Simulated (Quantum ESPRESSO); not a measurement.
**Worked example: self-consistent single point of a (110) slab of Hf (cut from a parent of space group no. 194; 16 atoms in the cell) in Quantum ESPRESSO**

Computed with PBE, PseudoDojo standard norm-conserving (PBE) pseudopotentials (plane waves; Quantum ESPRESSO 7.5).

Input as run:

```fortran
&control
    calculation = 'scf'
    prefix = 'hf'
    outdir = './tmp/'
    pseudo_dir = './'
    tprnfor = .true.
    tefield = .true.
    dipfield = .true.
/
&system
    ibrav = 0
    nat = 16
    ntyp = 1
    ecutwfc = 60
    occupations = 'smearing'
    smearing = 'gauss'
    degauss = 0.019992
    edir = 3
    emaxpos = 0.970
    eopreg = 0.05
    eamp = 0.0
/
&electrons
    conv_thr = 1e-10
    mixing_beta = 0.4
    mixing_mode = 'local-TF'
/
ATOMIC_SPECIES
Hf   178.4900  Hf.upf
ATOMIC_POSITIONS crystal
Hf    0.75000000    0.00000000    0.37287000
Hf    0.75000000    0.50000000    0.37287000
Hf    0.08333300    0.75000000    0.37287000
Hf    0.41666700    0.25000000    0.37287000
Hf    0.25000000    0.00000000    0.45762300
Hf    0.25000000    0.50000000    0.45762300
Hf    0.58333300    0.75000000    0.45762300
Hf    0.91666700    0.25000000    0.45762300
Hf    0.75000000    0.00000000    0.54237700
Hf    0.75000000    0.50000000    0.54237700
Hf    0.08333300    0.75000000    0.54237700
Hf    0.41666700    0.25000000    0.54237700
Hf    0.25000000    0.00000000    0.62713000
Hf    0.25000000    0.50000000    0.62713000
Hf    0.58333300    0.75000000    0.62713000
Hf    0.91666700    0.25000000    0.62713000
K_POINTS automatic
4 2 1  0 0 0
CELL_PARAMETERS angstrom
   5.41576300     0.00000000     0.00000000
   0.00000000    10.06047600     0.00000000
   0.00000000     0.00000000    18.77330000
```

Log, with long lists cut:

```
     Presently no symmetry can be used with electric field
     G-vector sticks info
     --------------------
     sticks:   dense  smooth     PW     G-vecs:    dense   smooth      PW
     Sum        3715    3715   1015               433321   433321   61781

     bravais-lattice index     =            0
     lattice parameter (alat)  =      10.2343  a.u.
     unit-cell volume          =    6902.6428 (a.u.)^3
     number of atoms/cell      =           16
     number of atomic types    =            1
     number of electrons       =       192.00
     number of Kohn-Sham states=          115
     kinetic-energy cutoff     =      60.0000  Ry
     charge density cutoff     =     240.0000  Ry
     scf convergence threshold =      1.0E-10
     mixing beta               =       0.4000
     number of iterations used =            8  local-TF  mixing
     Exchange-correlation= PBE
                           (   1   4   3   4   0   0   0)

     crystal axes: (cart. coord. in units of alat)
               a(1) = (   1.000000   0.000000   0.000000 )
               a(2) = (   0.000000   1.857629   0.000000 )
               a(3) = (   0.000000   0.000000   3.466418 )

     reciprocal axes: (cart. coord. in units 2 pi/alat)
               b(1) = (  1.000000  0.000000  0.000000 )
               b(2) = (  0.000000  0.538321  0.000000 )
               b(3) = (  0.000000  0.000000  0.288482 )

     ./Hf.upf
     Pseudo is Norm-conserving + core correction, Zval = 12.0
     Using radial grid of 1656 points,  8 beta functions with:

     atomic species   valence    mass     pseudopotential
     Hf               12.00   178.49000     Hf( 1.00)

     No symmetry found

   Cartesian axes

     site n.     atom                  positions (alat units)
         1        Hf     tau(   1) = (   0.7500000   0.0000000   1.2925234  )
         2        Hf     tau(   2) = (   0.7500000   0.9288143   1.2925234  )
   [... lines left out ...]
        15        Hf     tau(  15) = (   0.5833330   1.3932214   2.1738949  )
        16        Hf     tau(  16) = (   0.9166670   0.4644071   2.1738949  )

     number of k points=     6  Gaussian smearing, width (Ry)=  0.0200
                       cart. coord. in units 2pi/alat
        k(    1) = (   0.0000000   0.0000000   0.0000000), wk =   0.2500000
        k(    2) = (   0.0000000  -0.2691604   0.0000000), wk =   0.2500000
        k(    3) = (   0.2500000   0.0000000   0.0000000), wk =   0.5000000
        k(    4) = (   0.2500000  -0.2691604   0.0000000), wk =   0.5000000
        k(    5) = (  -0.5000000   0.0000000   0.0000000), wk =   0.2500000
        k(    6) = (  -0.5000000  -0.2691604   0.0000000), wk =   0.2500000

     Dense  grid:   433321 G-vectors     FFT dimensions: (  54,  96, 180)

     Initial potential from superposition of free atoms

     starting charge     191.9704, renormalised to     192.0000

     negative rho (up, down):  1.184E-04 0.000E+00

     Adding external electric field

     Computed dipole along edir(3) :
        Dipole               -0.0000 Ry au,         -0.0000 Debye
        Dipole field         -0.0000 Ry au,

        Potential amp.        0.0000 Ry
        Total length         33.7026 bohr
     Self-consistent Calculation

     iteration #  1     ecut=    60.00 Ry     beta= 0.40
     Davidson diagonalization with overlap
     ethr =  1.00E-02,  avg # of iterations =  2.3

     Adding external electric field

     Computed dipole along edir(3) :
        Dipole                0.0082 Ry au,          0.0209 Debye
        Dipole field          0.0000 Ry au,

        Potential amp.       -0.0010 Ry
        Total length         33.7026 bohr

     total energy              =   -1804.51845101 Ry
     estimated scf accuracy    <       7.42434987 Ry

     iteration #  2     ecut=    60.00 Ry     beta= 0.40
     Davidson diagonalization with overlap
     ethr =  3.87E-03,  avg # of iterations =  1.5

     Adding external electric field

     Computed dipole along edir(3) :
        Dipole                0.0401 Ry au,          0.1019 Debye
        Dipole field          0.0001 Ry au,

        Potential amp.       -0.0049 Ry
        Total length         33.7026 bohr

     total energy              =   -1803.74463452 Ry
   [... lines left out ...]
     estimated scf accuracy    <       0.82458200 Ry

   [... 29 blocks of this kind left out ...]

     iteration # 33     ecut=    60.00 Ry     beta= 0.40
     Davidson diagonalization with overlap
     ethr =  9.94E-13,  avg # of iterations =  4.8

     Adding external electric field

     Computed dipole along edir(3) :
        Dipole                0.0000 Ry au,          0.0001 Debye
        Dipole field          0.0000 Ry au,

        Potential amp.       -0.0000 Ry
        Total length         33.7026 bohr

     total energy              =   -1804.26935312 Ry
     estimated scf accuracy    <          2.2E-10 Ry

     iteration # 34     ecut=    60.00 Ry     beta= 0.40
     Davidson diagonalization with overlap
     ethr =  1.15E-13,  avg # of iterations =  5.5

     Adding external electric field

     Computed dipole along edir(3) :
        Dipole                0.0001 Ry au,          0.0003 Debye
        Dipole field          0.0000 Ry au,

        Potential amp.       -0.0000 Ry
        Total length         33.7026 bohr
     End of self-consistent calculation

          k = 0.0000 0.0000 0.0000 ( 54269 PWs)   bands (ev):

   -59.4094 -59.4089 -59.4048 -59.4045 -59.3658 -59.3655 -59.3616 -59.3614
   -58.6896 -58.6681 -58.6589 -58.6456 -58.6454 -58.6367 -58.6365 -58.6363
   -28.2021 -28.1837 -28.1731 -28.1662 -28.1528 -28.1504 -28.1347 -28.1166
   -28.0952 -28.0905 -28.0885 -28.0816 -28.0613 -28.0412 -28.0295 -28.0093
   -27.9520 -27.9263 -27.9101 -27.9067 -27.8314 -27.7998 -27.7271 -27.7266
   -27.5647 -27.5498 -27.5019 -27.4445 -27.4361 -27.4195 -27.4184 -27.4008
   -27.3297 -27.2708 -27.2630 -27.2565 -27.2537 -27.2362 -27.1993 -27.1983
   -27.1601 -27.1402 -27.1278 -27.1213 -27.1117 -27.0961 -27.0388 -26.9744
    -3.4578  -1.5438  -1.5032  -1.4991   0.0052   0.0978   0.1855   0.1911
     0.3941   0.5981   1.0597   1.2750   1.2868   1.3036   1.4480   1.4659
     1.7432   1.8028   1.8165   1.8720   1.9815   1.9856   2.0765   2.1742
     2.1818   2.4700   2.5899   2.8243   2.8609   3.0076   3.0686   3.0715
     3.1601   3.1977   3.2675   3.2882   3.2975   3.3234   3.3281   3.3296
     3.5434   3.7209   3.7228   3.7620   3.8190   4.1240   4.1953   4.2260
     4.4194   4.4869   4.6937

          k = 0.0000-0.2692 0.0000 ( 54114 PWs)   bands (ev):

   -59.4072 -59.4072 -59.4068 -59.4068 -59.3636 -59.3636 -59.3634 -59.3634
   -58.6823 -58.6823 -58.6455 -58.6455 -58.6444 -58.6444 -58.6364 -58.6364
   -28.1969 -28.1969 -28.1732 -28.1732 -28.1341 -28.1341 -28.1160 -28.1160
   -28.0882 -28.0882 -28.0834 -28.0834 -28.0468 -28.0468 -28.0287 -28.0287
   -27.9652 -27.9652 -27.9441 -27.9441 -27.7510 -27.7510 -27.7487 -27.7487
   -27.5283 -27.5283 -27.5234 -27.5234 -27.4429 -27.4429 -27.3964 -27.3964
   -27.2892 -27.2892 -27.2526 -27.2526 -27.2492 -27.2492 -27.1657 -27.1657
   -27.1636 -27.1636 -27.1141 -27.1141 -27.1075 -27.1075 -27.0256 -27.0256
    -2.9151  -2.9151  -1.0693  -1.0693  -0.1697  -0.1697   0.5243   0.5243
     0.7045   0.7045   0.7778   0.7778   1.3318   1.3318   1.5295   1.5295
     1.5489   1.5489   1.9011   1.9011   1.9618   1.9618   2.0392   2.0392
     2.5462   2.5462   2.7857   2.7857   2.9135   2.9135   3.0648   3.0648
   [... lines left out ...]
     the Fermi energy is     3.0520 ev
!    total energy              =   -1804.26935313 Ry
   [... lines left out ...]

     convergence has been achieved in  34 iterations

     Forces acting on atoms (cartesian axes, Ry/au):

     atom    1 type  1   force =    -0.00000001   -0.00000003    0.02812941
     atom    2 type  1   force =    -0.00000002    0.00000003    0.02812948
     atom    3 type  1   force =     0.03394351    0.00000000    0.02733741
     atom    4 type  1   force =    -0.03394353    0.00000001    0.02733739
     atom    5 type  1   force =     0.00000002   -0.00000000   -0.00485221
     atom    6 type  1   force =     0.00000003    0.00000001   -0.00485220
     atom    7 type  1   force =     0.00021810   -0.00000002   -0.00610949
     atom    8 type  1   force =    -0.00021807    0.00000003   -0.00610947
     atom    9 type  1   force =    -0.00000003    0.00000000    0.00485221
     atom   10 type  1   force =    -0.00000003   -0.00000001    0.00485221
     atom   11 type  1   force =     0.00021816   -0.00000002    0.00610938
     atom   12 type  1   force =    -0.00021818    0.00000001    0.00610935
     atom   13 type  1   force =     0.00000002    0.00000000   -0.02812929
     atom   14 type  1   force =     0.00000003   -0.00000001   -0.02812938
     atom   15 type  1   force =     0.03394332    0.00000001   -0.02733741
     atom   16 type  1   force =    -0.03394332    0.00000000   -0.02733738

     Total force =     0.104913     Total SCF correction =     0.000031

   JOB DONE.
```

The run converged in 34 iterations.

The starting cell was generated: these elements placed on a structure prototype, without a prior relaxation; it is double hcp (ABAC stacking), a hypothetical phase here, and not hafnium's hcp ground state, which has the same space group. The slab is cut from that crystal, and its faces are unrelaxed. Its lattice was rescaled in the plane by a random factor within 2.5 % of one. Forces in this geometry exceed 1 eV/Å.

Cost on one core of a shared machine: roughly 60 min.
